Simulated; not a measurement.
Start of a relaxation of Bi2(Te,Se)3 alloy cell Bi18Se25Te2 (tetradymite start):

```xyz
45
Lattice="12.5956 0.0000 0.0000 -6.2978 10.9081 0.0000 0.0000 -2.4240 9.6753" Properties=species:S:1:pos:R:3 pbc="T T T"
Bi     0.0000     2.4240     1.9351
Bi    -2.0993     6.0600     1.9351
Bi    -4.1985     9.6961     1.9351
Bi     4.1985     2.4240     1.9351
Bi     2.0993     6.0600     1.9351
Bi     0.0000     9.6961     1.9351
Bi     8.3970     2.4240     1.9351
Bi     6.2978     6.0600     1.9351
Bi     4.1985     9.6961     1.9351
Bi     0.0000     2.4240     7.7402
Bi    -2.0993     6.0600     7.7402
Bi     2.0993    -1.2120     7.7402
Bi     4.1985     2.4240     7.7402
Bi     2.0993     6.0600     7.7402
Bi     6.2978    -1.2120     7.7402
Bi     8.3970     2.4240     7.7402
Bi     6.2978     6.0600     7.7402
Bi    10.4963    -1.2120     7.7402
Se     6.2978     8.4841     9.6753
Se    10.4963     3.6360     0.0000
Se     8.3970     7.2721     0.0000
Se     4.1985     0.0000     0.0000
Se     2.0993     3.6360     0.0000
Se     0.0000     7.2721     0.0000
Se     8.3970     0.0000     0.0000
Se     6.2978     3.6360     0.0000
Se     4.1985     7.2721     0.0000
Se     0.0000     0.0000     6.1245
Se    -2.0993     3.6360     6.1245
Te    -4.1985     7.2721     6.1245
Se     4.1985     0.0000     6.1245
Se     2.0993     3.6360     6.1245
Se     0.0000     7.2721     6.1245
Se     8.3970     0.0000     6.1245
Se     6.2978     3.6360     6.1245
Se     4.1985     7.2721     6.1245
Se     0.0000     4.8480     3.5508
Se    -2.0993     8.4841     3.5508
Se     2.0993     1.2120     3.5508
Se     4.1985     4.8480     3.5508
Se     2.0993     8.4841     3.5508
Se     6.2978     1.2120     3.5508
Te     8.3970     4.8480     3.5508
Se     6.2978     8.4841     3.5508
Se    10.4963     1.2120     3.5508
```

All values below come from PBE+D3(BJ) (plane waves to 420 eV, PAW). No spin–orbit coupling. Its k-point mesh 2×2×3, Fermi–Dirac width 0.01 eV.

Held fixed: nothing of the cell; free forces relaxed under 0.03 eV/Å.

### Question
What does it relax into, and how much energy is released?

### Answer
The energy falls by 0.637 eV, and the end has space group C2/m, which the start had and the run cannot lower.

```xyz
45
Lattice="12.4795 0.0000 0.0000 -6.2398 10.8055 0.0169 0.0000 -2.3862 9.5583" Properties=species:S:1:pos:R:3 pbc="T T T"
Bi    -0.0013     2.4008     1.9429
Bi    -2.0350     6.0181     1.9023
Bi    -4.1598     9.6128     1.9174
Bi     4.1612     2.4008     1.9429
Bi     2.0799     6.0110     1.9667
Bi     0.0147     9.6083     1.9196
Bi     8.3197     2.3262     1.8786
Bi     6.1948     6.0181     1.9023
Bi     4.1451     9.6083     1.9196
Bi     0.0147     2.4128     7.6613
Bi    -2.0350     6.0030     7.6786
Bi     2.0799    -1.1106     7.6854
Bi     4.1451     2.4128     7.6613
Bi     2.0799     6.0101     7.6142
Bi     6.2384    -1.1852     7.6211
Bi     8.3197     2.4083     7.6635
Bi     6.1948     6.0030     7.6786
Bi    10.4010    -1.1852     7.6211
Se     6.2354     8.4280     9.5731
Se    10.4040     3.5931     0.0078
Se     8.3197     7.2037     0.0113
Se     4.1642     0.0087    -0.0022
Se     2.0799     3.6395     0.0597
Se     0.0527     7.2037     0.0113
Se     8.3197    -0.0376    -0.0540
Se     6.2354     3.5931     0.0078
Se     4.1071     7.2037     0.0113
Se     0.0063     0.0342     6.0755
Se    -2.0582     3.6024     6.1020
Te    -4.1598     7.2695     5.9160
Se     4.1535     0.0342     6.0755
Se     2.0799     3.5905     6.0614
Se    -0.0077     7.2191     6.0647
Se     8.3197     0.0277     6.0620
Se     6.2181     3.6024     6.1020
Se     4.1676     7.2191     6.0647
Se    -0.0077     4.8020     3.5162
Se    -2.0582     8.4187     3.4789
Se     2.0799     1.1879     3.5020
Se     4.1676     4.8020     3.5162
Se     2.0799     8.4306     3.5195
Se     6.2461     1.1814     3.4885
Te     8.3197     4.7516     3.6649
Se     6.2181     8.4187     3.4789
Se    10.3933     1.1814     3.4885
```
